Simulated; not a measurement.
Step 7 of a relaxation of a melt-quenched model of amorphous C110H4 on bcc W (110). It is a model cell: composition and starting density were chosen by hand.

```yaml
crystal:
  lattice:
    - [9.55287, 0.00000, 0.00000]
    - [0.00000, 9.00653, 0.00000]
    - [0.00000, 0.00000, 20.32249]
  atoms:
    - { symbol: W, position: [0.99767, 0.98626, 0.02640] }
    - { symbol: W, position: [0.15685, 0.24545, 0.97604] }
    - { symbol: W, position: [0.98672, 0.47885, 0.02576] }
    - { symbol: W, position: [0.14832, 0.72698, 0.02249] }
    - { symbol: W, position: [0.33657, 0.96145, 0.00400] }
    - { symbol: W, position: [0.45807, 0.22882, 0.02797] }
    - { symbol: W, position: [0.32008, 0.49346, 0.02014] }
    - { symbol: W, position: [0.51274, 0.70988, 0.01092] }
    - { symbol: W, position: [0.65862, 0.99667, 0.01766] }
    - { symbol: W, position: [0.85123, 0.23465, 0.01413] }
    - { symbol: W, position: [0.65588, 0.45711, 0.02326] }
    - { symbol: W, position: [0.82949, 0.74197, 0.01855] }
    - { symbol: W, position: [0.15810, 0.98572, 0.13223] }
    - { symbol: W, position: [0.99134, 0.23586, 0.13186] }
    - { symbol: W, position: [0.15182, 0.48774, 0.13322] }
    - { symbol: W, position: [0.98727, 0.73681, 0.13285] }
    - { symbol: W, position: [0.49287, 0.98329, 0.12607] }
    - { symbol: W, position: [0.31231, 0.23692, 0.13438] }
    - { symbol: W, position: [0.48537, 0.48078, 0.13076] }
    - { symbol: W, position: [0.32613, 0.73800, 0.12744] }
    - { symbol: W, position: [0.82474, 0.98802, 0.13151] }
    - { symbol: W, position: [0.65998, 0.23090, 0.13259] }
    - { symbol: W, position: [0.81763, 0.48220, 0.13170] }
    - { symbol: W, position: [0.65624, 0.73445, 0.12969] }
    - { symbol: W, position: [0.99094, 0.99000, 0.24578] }
    - { symbol: W, position: [0.15482, 0.23876, 0.24257] }
    - { symbol: W, position: [0.98696, 0.49039, 0.24278] }
    - { symbol: W, position: [0.15714, 0.73894, 0.23968] }
    - { symbol: W, position: [0.32166, 0.98631, 0.23809] }
    - { symbol: W, position: [0.48795, 0.23575, 0.24088] }
    - { symbol: W, position: [0.32429, 0.49134, 0.24033] }
    - { symbol: W, position: [0.49260, 0.73550, 0.23707] }
    - { symbol: W, position: [0.65923, 0.98755, 0.24217] }
    - { symbol: W, position: [0.82083, 0.23576, 0.24681] }
    - { symbol: W, position: [0.65165, 0.48552, 0.24077] }
    - { symbol: W, position: [0.82071, 0.73900, 0.24140] }
    - { symbol: W, position: [0.16445, 0.99726, 0.36585] }
    - { symbol: W, position: [0.99844, 0.26506, 0.35063] }
    - { symbol: W, position: [0.16781, 0.49751, 0.36018] }
    - { symbol: W, position: [0.98600, 0.72845, 0.34793] }
    - { symbol: W, position: [0.48343, 0.97116, 0.34236] }
    - { symbol: W, position: [0.32648, 0.25667, 0.34748] }
    - { symbol: W, position: [0.48954, 0.50749, 0.35675] }
    - { symbol: W, position: [0.31848, 0.73773, 0.34558] }
    - { symbol: W, position: [0.84852, 0.99223, 0.37055] }
    - { symbol: W, position: [0.63369, 0.21898, 0.36379] }
    - { symbol: W, position: [0.79449, 0.48113, 0.35302] }
    - { symbol: W, position: [0.66078, 0.74366, 0.35372] }
    - { symbol: C, position: [0.06828, 0.85722, 0.75147] }
    - { symbol: C, position: [0.92990, 0.18210, 0.43857] }
    - { symbol: C, position: [0.44271, 0.67371, 0.88002] }
    - { symbol: C, position: [0.65620, 0.15017, 0.91680] }
    - { symbol: C, position: [0.50041, 0.43484, 0.54248] }
    - { symbol: C, position: [0.15130, 0.01178, 0.94301] }
    - { symbol: C, position: [0.22671, 0.23673, 0.62691] }
    - { symbol: C, position: [0.80919, 0.47275, 0.76368] }
    - { symbol: C, position: [0.51089, 0.72268, 0.45540] }
    - { symbol: C, position: [0.49123, 0.23595, 0.79715] }
    - { symbol: C, position: [0.07227, 0.02492, 0.74663] }
    - { symbol: C, position: [0.44940, 0.37556, 0.83195] }
    - { symbol: C, position: [0.24564, 0.63596, 0.60950] }
    - { symbol: C, position: [0.15874, 0.89372, 0.61874] }
    - { symbol: C, position: [0.15221, 0.49209, 0.51966] }
    - { symbol: C, position: [0.82404, 0.32047, 0.78181] }
    - { symbol: C, position: [0.03573, 0.97442, 0.62735] }
    - { symbol: C, position: [0.59698, 0.39304, 0.43336] }
    - { symbol: C, position: [0.67142, 0.72864, 0.89004] }
    - { symbol: C, position: [0.11514, 0.29973, 0.73965] }
    - { symbol: C, position: [0.02755, 0.57798, 0.52192] }
    - { symbol: C, position: [0.11972, 0.23206, 0.67352] }
    - { symbol: C, position: [0.66583, 0.07381, 0.65431] }
    - { symbol: C, position: [0.44749, 0.65832, 0.81076] }
    - { symbol: C, position: [0.78147, 0.70333, 0.54570] }
    - { symbol: C, position: [0.13058, 0.57966, 0.89071] }
    - { symbol: C, position: [0.61487, 0.97373, 0.47963] }
    - { symbol: C, position: [0.13748, 0.32366, 0.87653] }
    - { symbol: C, position: [0.83489, 0.79713, 0.42187] }
    - { symbol: C, position: [0.80064, 0.98086, 0.66721] }
    - { symbol: C, position: [0.80855, 0.85929, 0.72509] }
    - { symbol: C, position: [0.99815, 0.04467, 0.44348] }
    - { symbol: C, position: [0.81755, 0.69043, 0.47286] }
    - { symbol: C, position: [0.09521, 0.58976, 0.73154] }
    - { symbol: C, position: [0.10368, 0.16179, 0.78071] }
    - { symbol: C, position: [0.12546, 0.44705, 0.76727] }
    - { symbol: C, position: [0.50568, 0.70707, 0.52409] }
    - { symbol: C, position: [0.47708, 0.40926, 0.47408] }
    - { symbol: C, position: [0.18206, 0.86049, 0.46737] }
    - { symbol: C, position: [0.94664, 0.78885, 0.72724] }
    - { symbol: C, position: [0.88481, 0.91946, 0.93969] }
    - { symbol: C, position: [0.70763, 0.64098, 0.94592] }
    - { symbol: C, position: [0.54367, 0.06165, 0.88581] }
    - { symbol: C, position: [0.41262, 0.40355, 0.89739] }
    - { symbol: C, position: [0.15292, 0.77411, 0.41176] }
    - { symbol: C, position: [0.80992, 0.45849, 0.87636] }
    - { symbol: C, position: [0.11055, 0.74682, 0.91040] }
    - { symbol: C, position: [0.21104, 0.44096, 0.45999] }
    - { symbol: C, position: [0.30015, 0.36392, 0.60381] }
    - { symbol: C, position: [0.10941, 0.99486, 0.48143] }
    - { symbol: C, position: [0.66454, 0.18837, 0.70670] }
    - { symbol: C, position: [0.93377, 0.58009, 0.46900] }
    - { symbol: C, position: [0.46159, 0.14775, 0.41405] }
    - { symbol: C, position: [0.03670, 0.09127, 0.67818] }
    - { symbol: C, position: [0.14460, 0.74713, 0.59653] }
    - { symbol: C, position: [0.17505, 0.72806, 0.74253] }
    - { symbol: C, position: [0.13781, 0.52680, 0.95671] }
    - { symbol: C, position: [0.72283, 0.82359, 0.77644] }
    - { symbol: C, position: [0.90162, 0.91545, 0.61472] }
    - { symbol: C, position: [0.40205, 0.83919, 0.61938] }
    - { symbol: C, position: [0.43371, 0.32447, 0.58419] }
    - { symbol: C, position: [0.74015, 0.70871, 0.82814] }
    - { symbol: C, position: [0.47018, 0.50368, 0.78930] }
    - { symbol: C, position: [0.58077, 0.07702, 0.60001] }
    - { symbol: C, position: [0.83321, 0.54460, 0.69988] }
    - { symbol: C, position: [0.79927, 0.20348, 0.73269] }
    - { symbol: C, position: [0.96048, 0.63384, 0.71181] }
    - { symbol: C, position: [0.34150, 0.07310, 0.41358] }
    - { symbol: C, position: [0.79162, 0.50592, 0.94222] }
    - { symbol: C, position: [0.88911, 0.10047, 0.70011] }
    - { symbol: C, position: [0.80567, 0.17532, 0.89416] }
    - { symbol: C, position: [0.53140, 0.79325, 0.90773] }
    - { symbol: C, position: [0.35900, 0.30915, 0.94780] }
    - { symbol: C, position: [0.64074, 0.22801, 0.97670] }
    - { symbol: C, position: [0.73688, 0.35565, 0.44058] }
    - { symbol: C, position: [0.70520, 0.07859, 0.44844] }
    - { symbol: C, position: [0.30019, 0.95385, 0.62639] }
    - { symbol: C, position: [0.23449, 0.49972, 0.58007] }
    - { symbol: C, position: [0.50410, 0.94219, 0.93129] }
    - { symbol: C, position: [0.78698, 0.21201, 0.45820] }
    - { symbol: C, position: [0.54361, 0.44419, 0.73431] }
    - { symbol: C, position: [0.70538, 0.61013, 0.58478] }
    - { symbol: C, position: [0.49486, 0.83931, 0.56424] }
    - { symbol: C, position: [0.55427, 0.28301, 0.73814] }
    - { symbol: C, position: [0.36301, 0.68610, 0.65259] }
    - { symbol: C, position: [0.02068, 0.70219, 0.56676] }
    - { symbol: C, position: [0.32276, 0.10813, 0.61580] }
    - { symbol: C, position: [0.54731, 0.58173, 0.56787] }
    - { symbol: C, position: [0.48764, 0.07661, 0.82247] }
    - { symbol: C, position: [0.42056, 0.95710, 0.78271] }
    - { symbol: C, position: [0.13648, 0.46325, 0.84090] }
    - { symbol: C, position: [0.11051, 0.18867, 0.84684] }
    - { symbol: C, position: [0.42182, 0.55392, 0.92315] }
    - { symbol: C, position: [0.55651, 0.86403, 0.43439] }
    - { symbol: C, position: [0.21012, 0.86025, 0.93167] }
    - { symbol: C, position: [0.45454, 0.17038, 0.59802] }
    - { symbol: C, position: [0.06032, 0.09516, 0.90036] }
    - { symbol: C, position: [0.97579, 0.79700, 0.94205] }
    - { symbol: C, position: [0.89749, 0.78426, 0.57655] }
    - { symbol: C, position: [0.57066, 0.96685, 0.54568] }
    - { symbol: C, position: [0.34450, 0.39415, 0.44070] }
    - { symbol: C, position: [0.72777, 0.55490, 0.65316] }
    - { symbol: C, position: [0.31598, 0.73809, 0.72372] }
    - { symbol: C, position: [0.97143, 0.52255, 0.40584] }
    - { symbol: C, position: [0.49158, 0.59749, 0.63887] }
    - { symbol: C, position: [0.58633, 0.52827, 0.67812] }
    - { symbol: C, position: [0.82656, 0.30957, 0.85179] }
    - { symbol: C, position: [0.79719, 0.56134, 0.82247] }
    - { symbol: C, position: [0.41542, 0.80031, 0.77296] }
    - { symbol: C, position: [0.90804, 0.06642, 0.90991] }
    - { symbol: H, position: [0.27974, 0.84373, 0.49466] }
    - { symbol: H, position: [0.15720, 0.07046, 0.51673] }
    - { symbol: H, position: [0.63325, 0.89470, 0.78401] }
    - { symbol: H, position: [0.36280, 0.01008, 0.74276] }
```

Level of theory: PBE, scalar-relativistic without spin-orbit coupling (plane waves to 420 eV, PAW). Sampling: a 2×2×1 Γ-centred mesh; Fermi-Dirac width 0.1 eV; no spin polarisation.

Q: What forces act on the atoms?

A: 
| atom | Fx | Fy | Fz |
|---|---|---|---|
| W1 | 0.10 | 0.17 | -0.16 |
| W2 | 0.09 | 0.19 | 0.15 |
| W3 | -0.10 | -0.07 | 0.01 |
| W4 | 0.14 | 0.08 | 0.25 |
| W5 | -0.07 | 0.03 | 0.15 |
| W6 | -0.05 | -0.09 | 0.00 |
| W7 | -0.17 | 0.05 | 0.08 |
| W8 | -0.09 | -0.04 | 0.05 |
| W9 | 0.05 | 0.08 | -0.01 |
| W10 | 0.12 | -0.09 | 0.31 |
| W11 | 0.04 | 0.10 | -0.07 |
| W12 | 0.06 | -0.16 | -0.18 |
| W13 | -0.04 | 0.03 | 0.11 |
| W14 | 0.10 | -0.02 | -0.09 |
| W15 | 0.01 | -0.01 | -0.05 |
| W16 | -0.02 | 0.00 | -0.08 |
| W17 | -0.14 | -0.05 | 0.07 |
| W18 | -0.02 | 0.05 | -0.03 |
| W19 | -0.04 | 0.00 | 0.09 |
| W20 | -0.04 | -0.02 | -0.08 |
| W21 | -0.05 | -0.08 | 0.01 |
| W22 | -0.10 | 0.04 | 0.02 |
| W23 | 0.03 | 0.09 | -0.06 |
| W24 | 0.00 | -0.02 | -0.04 |
| W25 | 0.07 | -0.10 | 0.03 |
| W26 | -0.01 | -0.01 | 0.00 |
| W27 | -0.01 | 0.05 | 0.11 |
| W28 | 0.09 | -0.14 | 0.13 |
| W29 | -0.03 | 0.03 | 0.03 |
| W30 | 0.03 | -0.02 | -0.05 |
| W31 | 0.01 | 0.05 | 0.00 |
| W32 | -0.06 | 0.05 | 0.02 |
| W33 | 0.01 | -0.04 | 0.05 |
| W34 | 0.04 | 0.01 | -0.11 |
| W35 | 0.00 | -0.11 | 0.11 |
| W36 | 0.03 | 0.02 | -0.07 |
| W37 | 0.05 | -0.06 | 0.10 |
| W38 | 0.11 | -0.05 | -0.07 |
| W39 | -0.05 | 0.00 | 0.00 |
| W40 | -0.25 | 0.02 | 0.08 |
| W41 | -0.22 | -0.04 | -0.02 |
| W42 | -0.04 | -0.06 | -0.23 |
| W43 | -0.11 | 0.13 | 0.09 |
| W44 | 0.31 | 0.12 | -0.06 |
| W45 | 0.08 | -0.01 | -0.07 |
| W46 | 0.13 | 0.12 | -0.06 |
| W47 | -0.03 | -0.07 | -0.09 |
| W48 | -0.02 | 0.02 | 0.03 |
| C49 | 0.13 | 0.01 | 0.06 |
| C50 | -0.12 | 0.00 | 0.12 |
| C51 | -0.14 | -0.12 | 0.13 |
| C52 | 0.05 | -0.01 | 0.04 |
| C53 | -0.01 | -0.09 | -0.02 |
| C54 | 0.07 | -0.04 | -0.02 |
| C55 | 0.08 | 0.02 | -0.04 |
| C56 | -0.01 | -0.11 | -0.05 |
| C57 | 0.05 | 0.04 | 0.21 |
| C58 | -0.06 | 0.03 | 0.04 |
| C59 | -0.39 | -0.09 | -0.23 |
| C60 | -0.06 | -0.02 | 0.05 |
| C61 | -0.07 | 0.09 | 0.06 |
| C62 | 0.07 | 0.06 | 0.05 |
| C63 | 0.04 | -0.03 | 0.09 |
| C64 | 0.01 | 0.05 | -0.07 |
| C65 | -0.04 | 0.01 | -0.03 |
| C66 | 0.07 | -0.09 | 0.14 |
| C67 | 0.11 | -0.08 | -0.24 |
| C68 | 0.03 | -0.14 | 0.06 |
| C69 | 0.02 | 0.03 | 0.02 |
| C70 | -0.06 | 0.00 | -0.03 |
| C71 | 0.02 | 0.01 | 0.03 |
| C72 | 0.07 | 0.00 | -0.15 |
| C73 | 0.02 | -0.01 | -0.01 |
| C74 | 0.04 | 0.15 | 0.29 |
| C75 | -0.05 | 0.10 | 0.19 |
| C76 | 0.04 | 0.13 | -0.11 |
| C77 | -0.06 | -0.15 | 0.01 |
| C78 | -0.04 | -0.08 | 0.10 |
| C79 | -0.10 | 0.01 | -0.09 |
| C80 | 0.09 | 0.01 | -0.10 |
| C81 | 0.15 | 0.12 | 0.20 |
| C82 | 0.14 | -0.03 | -0.06 |
| C83 | 0.14 | 0.44 | 0.04 |
| C84 | -0.03 | 0.08 | 0.15 |
| C85 | 0.02 | -0.01 | -0.11 |
| C86 | 0.20 | -0.14 | -0.18 |
| C87 | 0.14 | 0.02 | 0.06 |
| C88 | 0.00 | -0.02 | -0.06 |
| C89 | -0.22 | 0.13 | 0.02 |
| C90 | -0.21 | -0.03 | -0.09 |
| C91 | 0.03 | -0.11 | 0.03 |
| C92 | 0.00 | 0.11 | -0.06 |
| C93 | 0.07 | -0.01 | -0.18 |
| C94 | 0.08 | -0.07 | -0.01 |
| C95 | -0.05 | 0.00 | -0.11 |
| C96 | -0.09 | 0.01 | 0.00 |
| C97 | 0.00 | -0.04 | 0.02 |
| C98 | 0.01 | -0.02 | -0.11 |
| C99 | -0.02 | 0.04 | -0.01 |
| C100 | -0.04 | -0.05 | -0.11 |
| C101 | -0.04 | -0.08 | 0.02 |
| C102 | 0.13 | 0.05 | -0.05 |
| C103 | 0.02 | -0.10 | -0.02 |
| C104 | -0.22 | 0.00 | 0.05 |
| C105 | 0.12 | -0.05 | -0.10 |
| C106 | 0.05 | 0.03 | -0.03 |
| C107 | 0.01 | -0.02 | 0.01 |
| C108 | 0.10 | -0.14 | 0.03 |
| C109 | 0.04 | 0.08 | -0.01 |
| C110 | -0.04 | 0.01 | 0.03 |
| C111 | 0.05 | -0.03 | -0.03 |
| C112 | 0.03 | -0.06 | -0.05 |
| C113 | 0.03 | 0.00 | 0.08 |
| C114 | -0.02 | 0.05 | -0.02 |
| C115 | -0.05 | 0.12 | 0.02 |
| C116 | -0.09 | 0.05 | 0.06 |
| C117 | 0.10 | 0.11 | 0.07 |
| C118 | 0.18 | -0.07 | 0.19 |
| C119 | 0.05 | 0.07 | 0.00 |
| C120 | -0.01 | 0.02 | 0.04 |
| C121 | 0.04 | -0.05 | -0.07 |
| C122 | -0.03 | 0.09 | -0.01 |
| C123 | -0.15 | 0.04 | -0.15 |
| C124 | -0.09 | -0.16 | -0.07 |
| C125 | -0.13 | 0.00 | -0.02 |
| C126 | 0.05 | -0.02 | 0.04 |
| C127 | 0.02 | 0.06 | 0.03 |
| C128 | 0.18 | 0.09 | 0.03 |
| C129 | 0.03 | 0.07 | 0.00 |
| C130 | 0.05 | -0.05 | 0.17 |
| C131 | -0.07 | 0.01 | 0.13 |
| C132 | 0.04 | -0.05 | 0.06 |
| C133 | -0.04 | 0.00 | -0.09 |
| C134 | 0.00 | 0.10 | 0.00 |
| C135 | 0.00 | 0.02 | 0.02 |
| C136 | -0.05 | 0.09 | 0.02 |
| C137 | -0.04 | -0.04 | -0.13 |
| C138 | 0.07 | 0.20 | 0.09 |
| C139 | -0.05 | -0.25 | -0.21 |
| C140 | -0.12 | -0.21 | 0.15 |
| C141 | 0.09 | 0.05 | 0.05 |
| C142 | -0.10 | -0.02 | -0.25 |
| C143 | -0.10 | -0.02 | -0.05 |
| C144 | -0.09 | 0.02 | 0.02 |
| C145 | -0.01 | -0.16 | -0.06 |
| C146 | -0.03 | -0.10 | -0.02 |
| C147 | -0.01 | 0.01 | -0.02 |
| C148 | 0.11 | 0.02 | -0.13 |
| C149 | -0.06 | 0.17 | 0.03 |
| C150 | -0.15 | 0.02 | -0.15 |
| C151 | 0.15 | 0.02 | -0.03 |
| C152 | 0.00 | 0.06 | 0.03 |
| C153 | 0.04 | -0.03 | -0.14 |
| C154 | 0.02 | -0.10 | 0.11 |
| C155 | -0.11 | 0.07 | 0.07 |
| C156 | 0.08 | 0.02 | 0.10 |
| C157 | -0.03 | -0.14 | 0.07 |
| C158 | 0.17 | -0.10 | -0.10 |
| H159 | -0.13 | -0.01 | -0.10 |
| H160 | -0.03 | 0.04 | 0.00 |
| H161 | -0.02 | -0.01 | -0.01 |
| H162 | -0.02 | -0.03 | -0.01 |
(forces in eV/Å)
